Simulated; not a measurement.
The parent structure is TaP (space group I4_1md, No. 109; a = 3.310 Å, c = 11.272 Å; a cell from a computed database, its experimental status unchecked).

Now apply this change: full substitution P → Si, then cell and atoms are relaxed.

Levels (PAW): PBEsol (420 eV, no spin-orbit coupling); PBEsol+SOC (420 eV, noncollinear with spin-orbit coupling).

The geometry is relaxed with PBEsol.

```
Quantity          Result
---------------  -------
PBEsol pressure  0.0 GPa
```

Q: How does going to PBEsol+SOC change the pressure?

A: The pressure goes from zero to -0.2 GPa.

Single points use the geometry relaxed with PBEsol. The spin-orbit shifts are approximate. Whether these cells are dynamically stable was not tested. As relaxed here, TaSi is a hypothetical phase, not in the database extracts checked. The runs without spin-orbit coupling are not spin-polarised. TaSi has a high density of states at the Fermi level and may be magnetic at this level.
